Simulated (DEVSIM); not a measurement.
System: TiN/HfO2/p-GaSb capacitor, at 300 K.

Layer 1 from the left is HfO2, thickness (nm) 7.20. Layer 2 from the left is GaSb, thickness (nm) 3900, Na (cm⁻³) 2.4e16.

Metal gate on the left, work function 4.7 eV. Fixed charge at the semiconductor interface 0 cm⁻² (in units of +e); interface traps 3.6e10 cm⁻² eV⁻¹, uniform in energy, neutral level at 0.7 of the gap above the valence band.

This is a model device: material constants are rounded textbook-type values typed into the input, and sizes, dopings and lifetimes were drawn at random. Values at 300 K.

HfO2: gap (eV) 5.7, affinity (eV) 2.5, permittivity 22. GaSb: gap (eV) 0.726, affinity (eV) 4.06, permittivity 15.7, Nc (cm⁻³) 2.1e17, Nv (cm⁻³) 1.8e19.

Simulated with DEVSIM: 1D Poisson equation in equilibrium, Boltzmann statistics, complete ionisation; no quantum confinement or tunnelling. Metal contacts follow the ideal Schottky-Mott rule: no Fermi-level pinning, no interface dipoles.

Problem. What does the simulation give for the flat-band voltage, the threshold voltage (band bending 2φF), the minimum of the low-frequency capacitance?

Solution. flat-band voltage 0.08 V; threshold voltage (band bending 2φF) 0.61 V; minimum of the low-frequency capacitance 0.0894 μF/cm².
